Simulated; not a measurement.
# Amorphous Zr₂₀O₄₁Ag₂

The cell was made by melting and quenching with the CHGNet potential and then relaxed with DFT. O atoms were pushed apart under 1.9 Å during the dynamics, to hinder bonds among them. The hot cell started wider than the set density and was brought back towards it in steps. It is the lowest in DFT energy of 2 quenches. It is a model cell: composition and starting density were chosen by hand, and all elements were melted together. No dispersion term was used. Cycles of charging and discharging annealed it further.

Methods: PBE, scalar-relativistic without spin-orbit coupling; r2SCAN, scalar-relativistic without spin-orbit coupling; HSE06, scalar-relativistic without spin-orbit coupling. Geometry, pressure, stress and energy are those of the PBE run. Its sampling: a 2×2×2 Γ-centred mesh; Fermi-Dirac width 0.02 eV; no spin polarisation. Other functionals are single points at the zone centre (r2SCAN at 500 eV; exact exchange cut at the cell's faces), free to take moments where seeds were set. At PBE the levels at the filled edge of the gap are localised (band-tail or defect states), and the nearest spread-out levels lie 3.2 eV apart at the zone centre.

```json
{
  "number_of_atoms_in_the_cell": "63",
  "Density (held, not predicted)": "5.46 g/cm³",
  "volume_per_atom": "13.01 Å³",
  "Pressure on a 2×2×2 Γ-centred mesh": "-15.8 kbar",
  "Largest force and stress component on that mesh (the relaxation ran on the zone centre alone)": "0.13 eV/Å and 1.9 GPa",
  "Energy relative to monoclinic ZrO2 + Ag2O (Pn-3m) (lowest mix at this level among the phases computed, not always the ambient ones)": "0.161 eV/atom",
  "Level gap on a 2×2×2 Γ-centred mesh (PBE)": "2.77 eV",
  "Level gap at the zone centre (PBE)": "2.89 eV",
  "Level gap at the zone centre (r2SCAN)": "3.25 eV",
  "Level gap at the zone centre (HSE06)": "4.31 eV"
}
```

Bonds are counted up to Zr-Zr 3.41 Å, Zr-O 2.66 Å, Zr-Ag 3.30 Å, O-O 1.58 Å, O-Ag 2.53 Å, Ag-Ag 3.19 Å. Two cations that share two anions don't count as bonded, nor two that share one unless they lie closer than Zr-Zr 3.32 Å, Zr-Ag 3.21 Å, Ag-Ag 3.10 Å.

```json
{
  "Mean coordination of Zr by anions": "6.45 (2 with 5, 8 with 6, 9 with 7, 1 with 8); 2 close contacts or bonds to cations besides",
  "Mean coordination of O": "3.29 (1 with 2, 27 with 3, 13 with 4)",
  "Mean coordination of Ag by anions": "3.00 (1 with 2, 1 with 4); 2 close contacts or bonds to cations besides",
  "Mean Zr-O bond": "2.171 Å (spread 0.118 Å, 129 counted)",
  "Mean O-Ag bond": "2.322 Å (spread 0.090 Å, 6 counted)"
}
```

Its density started from a set value of 5.46 g/cm³. The simulated quench (nominally 380 K/ps over its main leg) is rapid and tends to freeze in more defects than a deposited or slowly cooled glass has. Values belong to this one cell and scatter from quench to quench. The volume was held where the preparation left it and the shape relaxed, at a PBE pressure of -1.6 GPa (tension). Stress components on the final sampling reach 1.9 GPa. On a 2×2×2 Γ-centred mesh force components of up to 0.13 eV/Å stay, since the relaxation ran on the zone centre alone. Cycles of charging lowered its energy after that relaxation.
